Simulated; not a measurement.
A thermal frame of CoSi2 (fluorite type), cell Co32Si64, started from the crystal [in the run: it stayed crystalline; mean temperature 1511 K (target 1470 K); density 4.71 g/cm³, volume +5 % from the start crystal's], from MD with PBE at 1470 K. Computed with PBE (plane waves, PAW).

| Item | Value |
|---|---|
| plane-wave cutoff | 420 eV |
| k-points | one point, (1/4, 1/4, 1/4) |
| Fermi-Dirac width | 0.127 eV |
| spin | not polarised; no spin-orbit coupling |

A check of the k-sampling: on the last frame of the same run a denser mesh moved the PBE forces by 0.036 eV/Å rms, the static pressure by 0.02 GPa and the free energy by 3 meV/atom.

```yaml
crystal:
  lattice:
    - [10.91116, 0.00000, 0.00000]
    - [0.00000, 10.91116, 0.00000]
    - [0.00000, 0.00000, 10.91116]
  atoms:
    - { symbol: Si, position: [0.10188, 0.38790, 0.32763] }
    - { symbol: Si, position: [0.11370, 0.13686, 0.32509] }
    - { symbol: Si, position: [0.11824, 0.14866, 0.09929] }
    - { symbol: Si, position: [0.12032, 0.37672, 0.09328] }
    - { symbol: Si, position: [0.37529, 0.36176, 0.08063] }
    - { symbol: Si, position: [0.37546, 0.11095, 0.07024] }
    - { symbol: Si, position: [0.34923, 0.14131, 0.35659] }
    - { symbol: Si, position: [0.35954, 0.37864, 0.33422] }
    - { symbol: Co, position: [0.00111, 0.00120, 0.99168] }
    - { symbol: Co, position: [0.97348, 0.25817, 0.20436] }
    - { symbol: Co, position: [0.25927, 0.01211, 0.23439] }
    - { symbol: Co, position: [0.23447, 0.26651, 0.95691] }
    - { symbol: Si, position: [0.10026, 0.39885, 0.84937] }
    - { symbol: Si, position: [0.13657, 0.12830, 0.84690] }
    - { symbol: Si, position: [0.11266, 0.13192, 0.56935] }
    - { symbol: Si, position: [0.10687, 0.41052, 0.59718] }
    - { symbol: Si, position: [0.36866, 0.38938, 0.59872] }
    - { symbol: Si, position: [0.35649, 0.17432, 0.58588] }
    - { symbol: Si, position: [0.35706, 0.13470, 0.83714] }
    - { symbol: Si, position: [0.36563, 0.38473, 0.84812] }
    - { symbol: Co, position: [0.97188, 0.01928, 0.44907] }
    - { symbol: Co, position: [0.99198, 0.25744, 0.72318] }
    - { symbol: Co, position: [0.22186, 0.99871, 0.70575] }
    - { symbol: Co, position: [0.23150, 0.28439, 0.47512] }
    - { symbol: Si, position: [0.10057, 0.89288, 0.32209] }
    - { symbol: Si, position: [0.10048, 0.63184, 0.34810] }
    - { symbol: Si, position: [0.12005, 0.62872, 0.09125] }
    - { symbol: Si, position: [0.13669, 0.86618, 0.08201] }
    - { symbol: Si, position: [0.35572, 0.86431, 0.10588] }
    - { symbol: Si, position: [0.38499, 0.63013, 0.08059] }
    - { symbol: Si, position: [0.34880, 0.64496, 0.31507] }
    - { symbol: Si, position: [0.36965, 0.88085, 0.35755] }
    - { symbol: Co, position: [0.98373, 0.52140, 0.95462] }
    - { symbol: Co, position: [0.98538, 0.74549, 0.20482] }
    - { symbol: Co, position: [0.24338, 0.50629, 0.19575] }
    - { symbol: Co, position: [0.24619, 0.73613, 0.97241] }
    - { symbol: Si, position: [0.10360, 0.85289, 0.85515] }
    - { symbol: Si, position: [0.09181, 0.64376, 0.84003] }
    - { symbol: Si, position: [0.12525, 0.63424, 0.59972] }
    - { symbol: Si, position: [0.09592, 0.90717, 0.56557] }
    - { symbol: Si, position: [0.33834, 0.88479, 0.58601] }
    - { symbol: Si, position: [0.35223, 0.64688, 0.58879] }
    - { symbol: Si, position: [0.33332, 0.63664, 0.83007] }
    - { symbol: Si, position: [0.36623, 0.86732, 0.84126] }
    - { symbol: Co, position: [0.97095, 0.49129, 0.46341] }
    - { symbol: Co, position: [0.01683, 0.78040, 0.69384] }
    - { symbol: Co, position: [0.25879, 0.50526, 0.71784] }
    - { symbol: Co, position: [0.22271, 0.75145, 0.45769] }
    - { symbol: Si, position: [0.63778, 0.38184, 0.36228] }
    - { symbol: Si, position: [0.58728, 0.15386, 0.36137] }
    - { symbol: Si, position: [0.61170, 0.13093, 0.07075] }
    - { symbol: Si, position: [0.60941, 0.37175, 0.09923] }
    - { symbol: Si, position: [0.83687, 0.40095, 0.09172] }
    - { symbol: Si, position: [0.85653, 0.13062, 0.08575] }
    - { symbol: Si, position: [0.87361, 0.13367, 0.32103] }
    - { symbol: Si, position: [0.86103, 0.36863, 0.33394] }
    - { symbol: Co, position: [0.49663, 0.00091, 0.93288] }
    - { symbol: Co, position: [0.47955, 0.23689, 0.20939] }
    - { symbol: Co, position: [0.72922, 0.03683, 0.23555] }
    - { symbol: Co, position: [0.74444, 0.23610, 0.97193] }
    - { symbol: Si, position: [0.61668, 0.35983, 0.84157] }
    - { symbol: Si, position: [0.65885, 0.12753, 0.83617] }
    - { symbol: Si, position: [0.62995, 0.14468, 0.59369] }
    - { symbol: Si, position: [0.61046, 0.37878, 0.60090] }
    - { symbol: Si, position: [0.86767, 0.37389, 0.61338] }
    - { symbol: Si, position: [0.85482, 0.14607, 0.61202] }
    - { symbol: Si, position: [0.89108, 0.13609, 0.84497] }
    - { symbol: Si, position: [0.87035, 0.38194, 0.83561] }
    - { symbol: Co, position: [0.46713, 0.01705, 0.48916] }
    - { symbol: Co, position: [0.50260, 0.25146, 0.71170] }
    - { symbol: Co, position: [0.74206, 0.99552, 0.70400] }
    - { symbol: Co, position: [0.75397, 0.25969, 0.45897] }
    - { symbol: Si, position: [0.60133, 0.89728, 0.36796] }
    - { symbol: Si, position: [0.60132, 0.61877, 0.36349] }
    - { symbol: Si, position: [0.64250, 0.63394, 0.09470] }
    - { symbol: Si, position: [0.62273, 0.87965, 0.08647] }
    - { symbol: Si, position: [0.83533, 0.88727, 0.09509] }
    - { symbol: Si, position: [0.85696, 0.62033, 0.08726] }
    - { symbol: Si, position: [0.83078, 0.62962, 0.34039] }
    - { symbol: Si, position: [0.84693, 0.87170, 0.32616] }
    - { symbol: Co, position: [0.51997, 0.51016, 0.96049] }
    - { symbol: Co, position: [0.48866, 0.75487, 0.21520] }
    - { symbol: Co, position: [0.70982, 0.50167, 0.22847] }
    - { symbol: Co, position: [0.75125, 0.74988, 0.96467] }
    - { symbol: Si, position: [0.61459, 0.86357, 0.84590] }
    - { symbol: Si, position: [0.63266, 0.64302, 0.82448] }
    - { symbol: Si, position: [0.59976, 0.62473, 0.59110] }
    - { symbol: Si, position: [0.58416, 0.88646, 0.60060] }
    - { symbol: Si, position: [0.84561, 0.87375, 0.59896] }
    - { symbol: Si, position: [0.84638, 0.63649, 0.56930] }
    - { symbol: Si, position: [0.85406, 0.61152, 0.82555] }
    - { symbol: Si, position: [0.89396, 0.87041, 0.85574] }
    - { symbol: Co, position: [0.49244, 0.48474, 0.48438] }
    - { symbol: Co, position: [0.47184, 0.74491, 0.70944] }
    - { symbol: Co, position: [0.74514, 0.49992, 0.70809] }
    - { symbol: Co, position: [0.71595, 0.77245, 0.47986] }
```

Task: Give the forces on all atoms (eV/Å), the static pressure (no kinetic part).

Result: 
```csv
atom,Fx Fy Fz
Si1,0.580 0.155 0.481
Si2,-0.447 0.365 1.085
Si3,0.173 -1.281 -1.136
Si4,-0.879 0.785 -0.727
Si5,-0.500 1.434 0.369
Si6,-0.558 0.474 0.618
Si7,0.648 0.438 0.205
Si8,0.236 0.607 0.023
Co9,-0.137 -0.315 -1.101
Co10,1.656 1.391 -0.815
Co11,-1.062 -0.325 -1.944
Co12,0.655 -0.534 0.783
Si13,1.610 -1.229 -0.793
Si14,-2.035 -0.333 -0.182
Si15,-0.475 0.787 0.945
Si16,0.150 -1.516 0.116
Si17,-0.579 -0.491 0.332
Si18,-0.146 -2.636 0.666
Si19,0.708 -0.248 -0.645
Si20,0.863 0.026 -0.407
Co21,0.250 -0.396 0.084
Co22,1.474 -0.008 -0.071
Co23,-0.099 0.436 0.939
Co24,-0.999 -0.532 -1.047
Si25,0.169 -0.689 0.712
Si26,-0.336 -0.563 -1.023
Si27,-1.086 -0.402 0.156
Si28,-1.639 0.912 1.613
Si29,0.873 0.905 -0.603
Si30,0.251 -1.051 0.175
Si31,-0.013 -0.883 1.152
Si32,-0.450 0.069 -0.630
Co33,-0.752 -1.147 1.221
Co34,-0.766 0.686 0.698
Co35,0.642 -0.652 1.119
Co36,-0.523 1.684 -0.497
Si37,2.662 3.267 0.279
Si38,1.368 -1.472 -0.348
Si39,-0.836 -0.409 -0.627
Si40,0.802 -0.615 -0.615
Si41,0.697 -0.600 0.418
Si42,0.204 -1.305 -1.353
Si43,2.629 0.189 0.928
Si44,-0.759 0.646 -0.266
Co45,0.073 1.643 -0.288
Co46,-2.190 -1.537 0.612
Co47,-2.748 -0.432 -0.398
Co48,0.680 0.855 -0.184
Si49,-2.875 -0.157 -0.094
Si50,1.306 -1.419 0.030
Si51,-0.821 -1.008 1.286
Si52,-0.253 -0.145 -0.476
Si53,1.537 -1.760 -0.108
Si54,1.401 -1.177 1.246
Si55,-0.486 0.763 0.767
Si56,0.622 1.358 -0.452
Co57,-0.128 0.839 1.441
Co58,-0.017 0.246 -0.339
Co59,-2.026 -2.135 -0.949
Co60,0.504 3.765 -1.359
Si61,0.404 1.251 0.348
Si62,-2.438 -0.788 -0.417
Si63,-0.818 -1.278 -0.518
Si64,1.192 0.032 -0.189
Si65,0.049 0.225 -2.389
Si66,1.388 -1.137 -1.354
Si67,-0.456 -1.434 1.049
Si68,-0.823 -0.393 1.353
Co69,0.647 0.976 -0.155
Co70,-1.096 -0.782 1.315
Co71,-0.739 1.046 1.879
Co72,-0.378 -1.767 2.073
Si73,-0.156 0.445 -1.280
Si74,-0.780 1.143 -0.948
Si75,-3.311 0.443 -0.662
Si76,-1.846 0.129 0.193
Si77,2.423 0.674 0.483
Si78,1.320 0.747 0.800
Si79,1.564 0.249 -0.006
Si80,0.322 0.588 0.909
Co81,-0.713 -0.471 0.066
Co82,1.452 0.700 0.537
Co83,2.114 0.525 -0.698
Co84,0.069 0.698 -0.943
Si85,0.442 0.406 -1.198
Si86,-1.645 -1.142 0.748
Si87,0.514 0.357 0.389
Si88,0.799 0.030 0.216
Si89,2.151 -0.455 -1.055
Si90,0.843 -0.311 1.173
Si91,0.958 1.998 0.868
Si92,-2.266 0.721 -0.844
Co93,-0.290 1.726 -2.285
Co94,1.111 0.630 0.806
Co95,-1.173 0.325 0.012
Co96,0.360 -1.431 -1.295
```
- static pressure (no kinetic part) = -1.48 GPa
